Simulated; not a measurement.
Question: Name crystals whose band gap lies between 0.63 and 0.98 eV and whose electron conductivity mass lies between 0.27 and 0.43 mₑ, by the program with PBE, rigid bands.

Answer: Many crystals can fit; among those computed here:
- monolayer SnSe$_{2}$: 0.79 eV, 0.34 mₑ
- monolayer As (puckered, black-phosphorus type): 0.82 eV, 0.41 mₑ

Masses are for dilute carriers at 300 K, harmonic means over directions unless an axis is named. Spin-orbit coupling is left out.

Model free-standing layers, not matched to measured ones here: monolayer SnSe2, puckered monolayer As.
